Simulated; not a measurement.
A periodic model of amorphous Si₂₄O₄₇F₂:

```
CELL_PARAMETERS angstrom
     10.47514    -0.09834     0.15560
     -0.09834    10.54421    -0.21598
      0.15560    -0.21598    10.05408
ATOMIC_POSITIONS crystal
  Si 0.45358 0.06243 0.75894
  Si 0.76875 0.46149 0.57033
  Si 0.55547 0.81259 0.68948
  Si 0.20315 0.89391 0.36517
  Si 0.29770 0.74018 0.59085
  Si 0.82313 0.73414 0.10711
  Si 0.81379 0.72531 0.64234
  Si 0.93064 0.80980 0.38453
  Si 0.19652 0.91652 0.82180
  Si 0.00321 0.07637 0.42812
  Si 0.90392 0.91382 0.88196
  Si 0.03363 0.32467 0.56097
  Si 0.58751 0.30978 0.74726
  Si 0.57214 0.47583 0.35810
  Si 0.33440 0.94006 0.07986
  Si 0.71657 0.28677 0.17810
  Si 0.67834 0.11984 0.93102
  Si 0.94536 0.45815 0.07966
  Si 0.15271 0.38771 0.27928
  Si 0.14819 0.37623 0.85420
  Si 0.41023 0.47042 0.92761
  Si 0.54061 0.74064 0.99504
  Si 0.28868 0.23795 0.05124
  Si 0.35736 0.53322 0.40307
  O  0.24138 0.87423 0.96720
  O  0.89780 0.84553 0.02482
  O  0.52061 0.43561 0.81449
  O  0.68251 0.78855 0.59775
  O  0.34331 0.09474 0.06114
  O  0.89052 0.59949 0.07200
  O  0.87045 0.80606 0.76751
  O  0.90253 0.95743 0.43445
  O  0.30056 0.83676 0.46862
  O  0.10582 0.35065 0.70079
  O  0.20907 0.26843 0.18966
  O  0.91126 0.72169 0.51306
  O  0.08075 0.79841 0.33563
  O  0.43871 0.71899 0.64667
  O  0.44818 0.41221 0.44411
  O  0.82947 0.35423 0.09201
  O  0.70505 0.50743 0.43388
  O  0.58102 0.78275 0.84413
  O  0.45315 0.60889 0.99373
  O  0.80081 0.02950 0.89215
  O  0.68874 0.24828 0.84617
  O  0.83583 0.76744 0.26594
  O  0.02889 0.44603 0.21240
  O  0.12932 0.34556 0.43244
  O  0.27690 0.91968 0.22736
  O  0.26817 0.59867 0.52358
  O  0.91343 0.41533 0.54353
  O  0.67273 0.72119 0.07225
  O  0.47496 0.20552 0.70627
  O  0.66963 0.16244 0.08954
  O  0.78024 0.57924 0.68106
  O  0.26872 0.47903 0.86139
  O  0.51548 0.95624 0.65640
  O  0.60736 0.39038 0.22245
  O  0.48699 0.60572 0.33566
  O  0.39977 0.34961 0.02848
  O  0.26124 0.50014 0.28260
  O  0.19451 0.24654 0.92337
  O  0.98022 0.17748 0.55160
  O  0.20170 0.79579 0.71114
  O  0.67411 0.34886 0.61960
  O  0.30082 0.02711 0.77614
  O  0.02636 0.43089 0.94136
  O  0.14905 0.02639 0.43307
  O  0.46650 0.86004 0.06950
  O  0.54117 0.05320 0.89181
  O  0.04903 0.96550 0.84229
  F  0.98852 0.13874 0.28738
  F  0.76232 0.23509 0.31532
```

Methods: PBE, scalar-relativistic without spin-orbit coupling; r2SCAN, scalar-relativistic without spin-orbit coupling. Neutral PBE cell, which sets geometry, pressure and energy: sampling: a 2×2×2 Γ-centred mesh; Fermi-Dirac width 0.02 eV; no spin polarisation.

Preparation: random packing, a CHGNet melt and quench, and a DFT relaxation. O and F atoms were pushed apart under 1.9 Å during the dynamics, to hinder bonds among them. The hot cell started wider than the set density and was brought back towards it in steps. It is the lowest in DFT energy of 2 quenches. It is a model cell: composition and starting density were chosen by hand, and all elements were melted together. No dispersion term was used. Its density started from a set value of 2.19 and ended at 2.19 g/cm³. The simulated quench (nominally 88 K/ps over its main leg) is rapid and tends to freeze in more defects than a deposited or slowly cooled glass has. A cell of this size samples the disorder only roughly. Volume and shape were free in the relaxation.

Problem. Give the pressure, the energy against reference phases and the spacing of the highest filled and lowest empty levels.

Solution. 
```yaml
Pressure on a 2×2×2 Γ-centred mesh: 0.00 GPa
Largest force and stress component on that mesh (the relaxation ran on the zone centre alone): 0.03 eV/Å and 0.1 GPa
Energy relative to alpha cristobalite + SiF4 (I-43m) (lowest mix at this level among the phases computed, not always the ambient ones): 0.070 eV/atom
Level gap on a 2×2×2 Γ-centred mesh (PBE): 5.41 eV
Level gap at the zone centre (PBE): 5.41 eV
Level gap at the zone centre (r2SCAN): 6.11 eV
Distance between the nearest levels spread over more than a fifth of the atoms or a third of the atoms of their main element (six at least) (PBE, zone centre): 5.49 eV
```

Problem. At PBE and the zone centre, how localised are the states just below and above the Fermi level (participation number: the atoms over which a state spreads)?

Solution. The highest filled state is spread over 4.3 atoms' worth, largest on O39, with weights by element (charge in smoothed Voronoi cells) O 0.96, Si 0.04, F 0.00. The lowest empty state is spread over 68.6 atoms' worth, largest on O64, with weights by element (charge in smoothed Voronoi cells) O 0.70, Si 0.27, F 0.03.

At PBE the levels at the filled edge of the gap are localised (band-tail or defect states).

Neighbours within Si-Si 2.60 Å, Si-O 1.90 Å, Si-F 2.02 Å, O-O 1.58 Å, O-F 1.48 Å, F-F 1.37 Å count as bonded. Two cations that share two anions don't count as bonded, nor two that share one unless they lie closer than Si-Si 2.38 Å.
